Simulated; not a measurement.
CaF$_{2}$ (space group Pnma, No. 62; a cell from a computed database, its experimental status unchecked)

```yaml
crystal:
  lattice:
    - [5.90380, 0.00000, 0.00000]
    - [0.00000, 3.56430, 0.00000]
    - [0.00000, 0.00000, 6.95218]
  atoms:
    - { symbol: Ca, position: [0.25051, 0.25000, 0.89163] }
    - { symbol: Ca, position: [0.74949, 0.75000, 0.10837] }
    - { symbol: Ca, position: [0.24949, 0.75000, 0.39163] }
    - { symbol: Ca, position: [0.75051, 0.25000, 0.60837] }
    - { symbol: F, position: [0.48168, 0.25000, 0.16274] }
    - { symbol: F, position: [0.51832, 0.75000, 0.83726] }
    - { symbol: F, position: [0.01832, 0.75000, 0.66274] }
    - { symbol: F, position: [0.98168, 0.25000, 0.33726] }
    - { symbol: F, position: [0.64205, 0.75000, 0.42432] }
    - { symbol: F, position: [0.35795, 0.25000, 0.57568] }
    - { symbol: F, position: [0.85795, 0.25000, 0.92432] }
    - { symbol: F, position: [0.14205, 0.75000, 0.07568] }
```

The values are results of PBEsol (PAW, without spin-orbit coupling), not measurements. k-mesh 5×8×4 (Γ-centred); smearing 0.05 eV (Fermi–Dirac).

* **Volume per atom**: 12.19 Å³
* **Density**: 3.54 g/cm³
* **Band gap**: 7.71 eV, direct at Γ
* **Lowest conduction-band minima above the VBM**: Γ 7.71 eV
* **Total energy**: -1133.587 eV/atom (σ→0; compares only within this code and set-up)

No phonon test of stability was made.
